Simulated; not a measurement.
We consider 1T (CdI2-type) PtTe2, described by PBE0-D3(BJ) (plane waves, PAW).

Run with plane-wave cutoff 460 eV, 9×9×6 k mesh (along the axes of the cell as run), Fermi–Dirac smearing 0.05 eV, scalar-relativistic PAW data made under PBE.

Computed at the level's own relaxed cell.

Predict the equilibrium lattice constant a and c axis length.


- equilibrium lattice constant a = 4.007 Å
- c axis length = 5.068 Å

Measured, for comparison: lattice constant a 4.026 Å, lattice parameter c 5.221 Å (temperature not stated, no zero-point or thermal correction; as tabulated in Pelayo et al. (2023), arXiv:2312.15371). Computed (rounded) less measured: lattice constant a -0.5 %, lattice parameter c -2.9 %. A static lattice is as a rule a little smaller and stiffer than an uncorrected measurement, which narrows the difference in the lattice constant a and would widen misses of the other sign.

Spin–orbit coupling is not included.

Computed values are for the static lattice.

Computing time: around 2.2 core-hours (rough).

The program is an electronic-structure code.
